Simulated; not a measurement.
An input (PBE (plane waves to 420 eV, PAW, without spin-orbit coupling)):

Input:
```yaml
crystal:
  lattice:
    - [3.2489709006, 0, 0]
    - [0, 3.2489709006, 0]
    - [0, 0, 24.1894774228]
  atoms:
    - { symbol: N, position: [0.25, -0.25, 0.3100521714] }
    - { symbol: Zr, position: [0.75, 0.25, 0.3100521714] }
    - { symbol: N, position: [0.75, -0.75, 0.4050260857] }
    - { symbol: Zr, position: [1.25, -0.25, 0.4050260857] }
    - { symbol: N, position: [1.25, -1.25, 0.5] }
    - { symbol: Zr, position: [1.75, -0.75, 0.5] }
    - { symbol: N, position: [1.75, -1.75, 0.5949739143] }
    - { symbol: Zr, position: [2.25, -1.25, 0.5949739143] }
    - { symbol: N, position: [2.25, -2.25, 0.6899478286] }
    - { symbol: Zr, position: [2.75, -1.75, 0.6899478286] }
basis: { ecutwfc: 420, ecutrho_ratio: 4, xc_grid: 2, fft_grid_basis: typed }
kpoints: { mp_grid: { grid: [14, 14, 1] } }
hamiltonian:
  xc: pbe
  dispersion: none
  pseudopotentials: { kind: paw }
scf: { occupations: { method: fermi_dirac, width: 0.05 }, convergence: { dr2_threshold: 0.000000001 } }
relax: { f_tol: 0.01, max_steps: 50 }
output: { forces: true, stress: true }
checkpoint: { write: state.ck, write_every: 1000 }
```

### Question
Which set-up lines will the program print for symmetry, k-points, plane waves at Γ and bands?

### Answer
Space group P4/mmm (ITA 123) with 16 operations, k-points 36 of 196, 5033 plane waves at Γ, 53 bands.

Each relaxation kept the symmetry of its starting cell; stability was not tested.
